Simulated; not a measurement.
Surface energy of the (21-30) surface of hexagonal (lonsdaleite) Ge in its 1x1 cell, outermost plane spacing 0.44 Å in the ideal cut, worked from total energies, which count from the potentials' own zero.

All values below come from PBE (plane waves to 420 eV, PAW).

Slab: 36 atoms, 11.1 Å thick at the start; k 4x3x1, smearing 0.025 eV, dipole-corrected; all atoms relaxed; start symmetry kept, larger cells not searched; no spin (no spin-polarised run to compare, though such a face may carry moments), no spin-orbit, no U. The slab shows no gap over 0.04 eV on its mesh.

| quantity | value |
|---|---|
| slab, Ge36 | -154609.7559 eV |
| bulk cell, Ge4, on the slab's in-plane mesh | -17179.8620 eV |
| area of one face | 71.863 Å² |

### Question
What surface energy follows, as the mean over the slab's two faces?

### Answer
the slab holds N = 9 bulk cells, so E(slab) − N·E(bulk) = 9.002 eV. Divided by 2A = 143.73 Å² this is 62.6 meV/Å², and with 1 eV/Å² = 16.02 J/m², γ = 1.00 J/m².
